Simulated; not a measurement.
One structure in several materials: (0001) film, 6 layers, bare. Model cells with vacuum, each cut from its own PBE crystal and relaxed in the symmetry of the start; in-plane lattice held, smallest surface cell. Spin was allowed only where a name says so.

Candidates: Zn (hcp); Sc (hcp); Ti (hcp); Be (hcp). Scalar-relativistic, no spin-orbit coupling.

### Question
Rank these by work function (lowest first), as PBE run with an electronic-structure code gives it.

### Answer
Sc (hcp) (3.5 eV), Zn (hcp) (4.1 eV), Ti (hcp) (4.4 eV), Be (hcp) (5.3 eV)
